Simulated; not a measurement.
A one-dimensional C body, 8 atoms a period, off equilibrium:

```xyz
8
Lattice="14.0000 0.0000 0.0000 0.0000 14.0000 0.0000 0.0000 0.0000 2.4942" Properties=species:S:1:pos:R:3 pbc="T T T"
C      8.3751     7.0000     0.0000
C      7.6875     8.1909     0.0000
C      7.0000     8.3751     1.2471
C      5.8091     7.6875     1.2471
C      5.6249     7.0000     2.4941
C      6.3125     5.8091     2.4941
C      7.0000     5.6249     1.2471
C      8.1909     6.3125     1.2471
```

All values below come from PBE (plane waves to 420 eV, PAW). Mesh 1×1×122. No spin polarisation. One-dimensional cell, images about 11 Å apart. A hypothetical model. Fermi–Dirac width 0.02 eV.

Q: What forces act on the atoms (eV/Å, in the order given)?

A: 
```
atom      Fx      Fy     Fz
----  ------  ------  -----
C1     1.368   0.757  0.000
C2     1.339   0.806  0.000
C3    -0.757   1.368  0.000
C4    -0.806   1.339  0.000
C5    -1.368  -0.757  0.000
C6    -1.339  -0.806  0.000
C7     0.757  -1.368  0.000
C8     0.806  -1.339  0.000
```
